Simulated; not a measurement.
rock-salt MgO (0 0 1) on zinc-blende InP (0 0 1) (film strained to the substrate, faces as cut)

A periodic stack without vacuum, rock-salt MgO (0 0 1) on zinc-blende InP (0 0 1) (film strained to the substrate, faces as cut): substrate slab In5P6, film Mg12O12, surface cells [[1, 0], [1, 1]] and [[0, -1], [2, 1]], film strained by -0.9 and -0.9 %, faces P/P and MgO/MgO as cut (like faces can put a slab off its formula).

The start was prepared with a machine-learned potential, and the result is one local minimum, with the in-plane cell held and forces under 0.04 eV/Å; the film can end far from its bulk form.

The numbers are results of PBE (plane waves to 420 eV, PAW), not measurements. No spin–orbit coupling; PBE gaps are too small against experiment. Its k-point mesh 6×6×1, Fermi–Dirac width 0.05 eV.

The interface area comes out as 17.8 Å². The period is 30.70 Å and the gaps between the outermost planes at the two interfaces is 1.77 and 2.76 Å. The Mg–P contacts across the interfaces within 1.22 times the sum of covalent radii is 4, mean 2.85 Å, the In–Mg contacts across the interfaces within 1.22 times the sum of covalent radii comes out as 1, mean 3.43 Å and the O–P contacts across the interfaces within 1.22 times the sum of covalent radii is 1, mean 1.86 Å. The spin-polarised check at this geometry is falls back to no moment and the slope of the mean potential energy in the substrate is -10.1 MV/cm × e.

```
CELL_PARAMETERS angstrom
      4.21408    -0.00108    -0.04904
     -0.00074     4.21148    -0.15579
      0.34281     0.96890    30.67875
ATOMIC_POSITIONS crystal
  In 0.00394 0.99512 0.19924
  In 0.50306 0.48921 0.10147
  In 0.00724 0.00459 0.39341
  In 0.50489 0.50109 0.29630
  In 0.50777 0.53624 0.49143
  P  0.00362 0.49298 0.15198
  P  0.50707 0.98717 0.05454
  P  0.00535 0.50299 0.34602
  P  0.50429 0.99888 0.24897
  P  0.00838 0.33392 0.53436
  P  0.50751 0.02490 0.44323
  Mg 0.51092 0.95958 0.67275
  Mg 0.01097 0.45919 0.67725
  Mg 0.01058 0.95385 0.60080
  Mg 0.51053 0.45771 0.60261
  Mg 0.51181 0.96573 0.81774
  Mg 0.01182 0.46569 0.81795
  Mg 0.01142 0.96252 0.74647
  Mg 0.51142 0.46264 0.74651
  Mg 0.51216 0.97221 0.96461
  Mg 0.01226 0.47148 0.95760
  Mg 0.01206 0.96868 0.88924
  Mg 0.51208 0.46887 0.88935
  O  0.01084 0.95911 0.66946
  O  0.51098 0.45934 0.66980
  O  0.51047 0.95737 0.60300
  O  0.01051 0.46846 0.59213
  O  0.01181 0.96548 0.81302
  O  0.51180 0.46554 0.81302
  O  0.51140 0.96242 0.74108
  O  0.01141 0.46239 0.74233
  O  0.01189 0.97124 0.95601
  O  0.51213 0.47186 0.95628
  O  0.51205 0.96869 0.88385
  O  0.01207 0.46848 0.88495
```
